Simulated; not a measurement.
Start of a relaxation of (CdS)7/(LiBr)7 rock salt (110) superlattice on BaO (CdS held in this type, which need not be the stable form):

```
CELL_PARAMETERS angstrom
      3.94120     0.00000     0.00000
      0.00000     5.57372     0.00000
      0.00000     0.00000    26.75241
ATOMIC_POSITIONS crystal
  Cd 0.00000 0.00000 0.00000
  S  0.00000 0.50000 0.00000
  Cd 0.50000 0.50000 0.07143
  S  0.50000 0.00000 0.07143
  Cd 0.00000 0.00000 0.14286
  S  0.00000 0.50000 0.14286
  Cd 0.50000 0.50000 0.21429
  S  0.50000 0.00000 0.21429
  Cd 0.00000 0.00000 0.28571
  S  0.00000 0.50000 0.28571
  Cd 0.50000 0.50000 0.35714
  S  0.50000 0.00000 0.35714
  Cd 0.00000 0.00000 0.42857
  S  0.00000 0.50000 0.42857
  Li 0.50000 0.50000 0.50000
  Br 0.50000 0.00000 0.50000
  Li 0.00000 0.00000 0.57143
  Br 0.00000 0.50000 0.57143
  Li 0.50000 0.50000 0.64286
  Br 0.50000 0.00000 0.64286
  Li 0.00000 0.00000 0.71429
  Br 0.00000 0.50000 0.71429
  Li 0.50000 0.50000 0.78571
  Br 0.50000 0.00000 0.78571
  Li 0.00000 0.00000 0.85714
  Br 0.00000 0.50000 0.85714
  Li 0.50000 0.50000 0.92857
  Br 0.50000 0.00000 0.92857
```

These are PBE (plane waves to 420 eV, PAW) values and carry that method's errors. Spin–orbit coupling is left out. Its k-point mesh 8×6×1, Fermi–Dirac width 0.01 eV.

Held fixed: cell quantities a, b, angles; free forces relaxed under 0.02 eV/Å.

Problem. What does it relax into, and how much energy is released?

Solution. The energy falls by 0.434 eV, and the end has space group Pmmm, which the start had and the run cannot lower.

```
CELL_PARAMETERS angstrom
      3.94120     0.00000     0.00000
      0.00000     5.57372     0.00000
      0.00000     0.00000    27.18373
ATOMIC_POSITIONS crystal
  Cd 0.00000 0.00000 0.00759
  S  0.00000 0.50000 0.00169
  Cd 0.50000 0.50000 0.06974
  S  0.50000 0.00000 0.07324
  Cd 0.00000 0.00000 0.14499
  S  0.00000 0.50000 0.14345
  Cd 0.50000 0.50000 0.21429
  S  0.50000 0.00000 0.21429
  Cd 0.00000 0.00000 0.28359
  S  0.00000 0.50000 0.28512
  Cd 0.50000 0.50000 0.35883
  S  0.50000 0.00000 0.35533
  Cd 0.00000 0.00000 0.42099
  S  0.00000 0.50000 0.42688
  Li 0.50000 0.50000 0.49067
  Br 0.50000 0.00000 0.50144
  Li 0.00000 0.00000 0.57612
  Br 0.00000 0.50000 0.57117
  Li 0.50000 0.50000 0.64082
  Br 0.50000 0.00000 0.64324
  Li 0.00000 0.00000 0.71429
  Br 0.00000 0.50000 0.71429
  Li 0.50000 0.50000 0.78775
  Br 0.50000 0.00000 0.78534
  Li 0.00000 0.00000 0.85246
  Br 0.00000 0.50000 0.85740
  Li 0.50000 0.50000 0.93790
  Br 0.50000 0.00000 0.92713
```
